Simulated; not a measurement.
**PtSe2 under a change: pressure 10 GPa**

Base system: PtSe₂ in the CdI2 type structure (space group P-3m1, No. 164; a = 3.739 Å, c = 4.630 Å; layered).

Modification: cell and atoms relaxed at a pressure of 10 GPa.

All numbers come from PBEsol-D3(BJ), PAW, 420 eV (without spin-orbit coupling). Γ-centred 14×14×10 mesh, Fermi–Dirac width 0.05 eV.

* **Volume per atom**: 17.13 Å³ (base 18.68 Å³)
* **Lattice parameter a**: 368.5 pm (base 373.9 pm)
* **c/a ratio**: 1.185 (base 1.238)
* **Enthalpy H = E + PV relative to the base's energy**: +1.11 eV/atom
* **Band gap**: zero (base zero)

Final structure:

```
CELL_PARAMETERS angstrom
      3.68543     0.00000     0.00000
     -1.84271     3.19167     0.00000
      0.00000     0.00000     4.36774
ATOMIC_POSITIONS crystal
  Pt 0.00000 0.00000 0.00000
  Se 0.33333 0.66667 0.28460
  Se 0.66667 0.33333 0.71540
```

Load acts through the strain it causes; cell and atoms are relaxed under it. Stability against distortions was not tested. Competing high-pressure phases were not computed. The final runs are not spin-polarised.
